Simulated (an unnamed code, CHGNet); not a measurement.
**Segregation of Ga: Si (diamond structure), Σ5 (210) [001] symmetric tilt**

One Ga atom replaces one Si atom in a bicrystal of 68 atoms (one solute to 67 Å² of one boundary, a high coverage); atoms relaxed, cell held. Energies count from the site farthest from both boundaries, which lies only 4.9 Å away; negative means that the solute is drawn to the site. The cell is neutral, and spin is allowed where the electrons are odd. 

Levels: PBE (unnamed code, plane waves, PAW) and the machine-learned potential CHGNet 0.3.0. Spin-orbit coupling is left out.

```json
[
 {"distance (Å)": "0.02", "PBE (eV)": "-0.79", "CHGNet (eV)": "-0.25"},
 {"distance (Å)": "0.75", "PBE (eV)": "-0.49", "CHGNet (eV)": "0.04"},
 {"distance (Å)": "1.17", "PBE (eV)": "-0.68", "CHGNet (eV)": "-0.24"},
 {"distance (Å)": "1.85", "PBE (eV)": "-0.86", "CHGNet (eV)": "0.00"},
 {"distance (Å)": "4.94", "PBE (eV)": "0.00", "CHGNet (eV)": "0.00"}
]
```
